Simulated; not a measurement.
**CsCl, element substitutions**

Base system: CsCl in the rock salt structure (space group Fm-3m, No. 225; a = 6.8981 Å).

Each row replaces one element on all its sites; cell and atoms are relaxed.

Level of theory: PBEsol, scalar-relativistic without spin-orbit coupling.

Candidates:
(a) Cs → La
(b) Cl → Br
(c) Cl → N

For the base:

| Item | Value |
|---|---|
| Shortest interatomic distance | 3.449 Å |

Question: Order them by shortest interatomic distance, lowest first.

Answer: (a) Cs → La (2.870 Å), (c) Cl → N (3.057 Å), (b) Cl → Br (3.597 Å)

The magnetic state is the one reached from the starting moments; the real material's order can differ, and small cells can't hold many antiferromagnetic ones. Whether these cells are dynamically stable was not tested. As relaxed here, LaCl and CsN are hypothetical phases, not in the database extracts checked. For CsBr in this form, whether it has been made was not checked. Spin-polarised in the final run: CsN; the other runs are not. This is not the structure that CsCl has at room temperature and ambient pressure. This is not the structure that CsBr has at room temperature and ambient pressure.
